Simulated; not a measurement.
For 1T (CdI2-type) CaI2, PBE-D3(BJ) (PAW) gives:

| Item | Result |
|---|---|
| lattice constant a | 4.434 Å |
| c axis length | 6.925 Å |

### Question
What does r²SCAN+rVV10 (plane waves, PAW) give for the same quantities?

### Answer

- lattice constant a: 4.467 Å (grows by 0.7 %)
- lattice parameter c: 6.974 Å (goes up by 0.7 %)

Changes are worked out from the printed values.

Unless a cell is named, each level is at its own relaxed cell (PBE-D3(BJ) 39.29, r²SCAN+rVV10 40.18 Å³/atom).

The program's density-functional and Hartree–Fock values are scalar-relativistic unless marked +SOC, with PAW data made under PBE.
